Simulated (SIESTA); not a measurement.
SIESTA run on HgTe (R3m, 2 atoms in the cell): self-consistent single point.

Method: GGA PBEsol, numerical atomic orbitals TZDP, PseudoDojo PBEsol standard norm-conserving potentials (rewritten from UPF to PSML) (SIESTA).

The change in words: lattice scaled by 0.98; PAO.BasisSize: TZP → TZDP. Reference geometry:
```
HgTe
1.0
    0.00000     3.21385     3.21385
    3.21385     0.00000     3.21385
    3.21385     3.21385     0.00000
Hg Te
1 1
Cartesian
  0.02887   0.02887   0.02887
  1.60692   1.60692   1.60692
```

Reference input (self-consistent single point, DFT, GGA PBEsol, numerical atomic orbitals TZP, PseudoDojo PBEsol standard norm-conserving potentials (rewritten from UPF to PSML)): XC.functional = GGA; XC.authors = PBEsol; potentials = PseudoDojo PBEsol standard; PAO.BasisSize = TZP; PAO.EnergyShift = 0.01 Ry; MeshCutoff = 350 Ry; kgrid.MonkhorstPack = 3 3 3; OccupationFunction = FD; ElectronicTemperature = 116.05 K; MaxSCFIterations = 150; SCF.Mixer.Method = Pulay; SCF.Mixer.Weight = 0.25. This run's input differs from it in these lines:

```diff
@@ -12,5 +12,5 @@
 %block LatticeVectors
-     0.000000000    3.213850000    3.213850000
-     3.213850000    0.000000000    3.213850000
-     3.213850000    3.213850000    0.000000000
+     0.000000000    3.149573000    3.149573000
+     3.149573000    0.000000000    3.149573000
+     3.149573000    3.149573000    0.000000000
 %endblock LatticeVectors
@@ -24,3 +24,3 @@
 XC.authors                   PBEsol
-PAO.BasisSize                TZP
+PAO.BasisSize                TZDP
 PAO.EnergyShift              0.01 Ry
```

Output (repeated stretches shortened):

```
        iscf     Eharris(eV)        E_KS(eV)     FreeEng(eV)     dDmax    Ef(eV) dHmax(eV)
   scf:    1    -7278.764576    -7338.446214    -7338.449055  0.890513  0.865051 42.513999
   scf:    2    -7393.056172    -7374.670479    -7374.670479  0.776764 -1.212168  7.525743
   scf:    3    -7375.956349    -7375.448154    -7375.448154  0.187678 -1.559876  2.227078
   scf:    4    -7375.217050    -7375.418806    -7375.418806  0.159792 -1.975503  2.468134
   scf:    5    -7375.571777    -7375.515815    -7375.515815  0.091637 -1.868752  0.356572
   [... 2 lines left out ...]
   scf:    8    -7375.518475    -7375.518472    -7375.518472  0.001166 -1.853746  0.007952
   scf:    9    -7375.518474    -7375.518473    -7375.518473  0.000315 -1.867110  0.000409
   scf:   10    -7375.518473    -7375.518473    -7375.518473  0.000060 -1.866938  0.001606
   scf:   11    -7375.518474    -7375.518473    -7375.518473  0.000062 -1.867254  0.000056
SCF Convergence by DM+H criterion
max |DM_out - DM_in|         :     0.0000616582
max |H_out - H_in|      (eV) :     0.0000557319
SCF cycle converged after 11 iterations

Using DM_out to compute the final energy and forces

siesta: E_KS(eV) =            -7375.5185

siesta: E_KS - E_eggbox =     -7375.5185

siesta: Atomic forces (eV/Ang):
     1   -0.190963   -0.190963   -0.190963
     2    0.192339    0.192339    0.192339
   Tot    0.001376    0.001376    0.001376
   Max    0.192339
   Res    0.191652    sqrt( Sum f_i^2 / 3N )
   Max    0.192339    constrained

Stress tensor Voigt[x,y,z,yz,xz,xy] (kbar):      -37.77      -37.77      -37.77       -6.76       -6.76       -6.76
(Free)E + p*V (eV/cell)    -7374.0454
Target enthalpy (eV/cell)    -7375.5185

siesta: Program's energy decomposition (eV):
siesta: FreeEng =     -7375.518473

   [... lines left out ...]
siesta:    -0.023575   -0.004219   -0.004219
siesta:    -0.004219   -0.023575   -0.004219
siesta:    -0.004219   -0.004219   -0.023575

siesta: Cell volume =         62.486332 Ang**3

siesta: Pressure (static):
siesta:                Solid            Molecule  Units
siesta:           0.00025676          0.00020510  Ry/Bohr**3
siesta:           0.02357496          0.01883172  eV/Ang**3
siesta:          37.77125201         30.17174207  kBar
```

The run converged in 11 iterations. Against the reference run the pressure goes from -0.29 to 3.78 GPa, the largest force goes from 0.278 to 0.333 eV/Å and the gap on the mesh goes from 0.278 to 0.431 eV. Neither is a band gap of the material: undistorted zinc-blende HgTe is a zero-gap semimetal, and these values hold only for the coarse 3 × 3 × 3 mesh and the cell with a displaced atom.

The starting cell has typed, rounded lattice constants, without a prior relaxation at this level. Its lattice was rescaled by up to half a per cent. One atom was moved a little off its site on purpose. For this run, on top of that: lattice scaled by 0.98. Spin-orbit coupling is off. Values carry the incompleteness of an atom-centred basis.
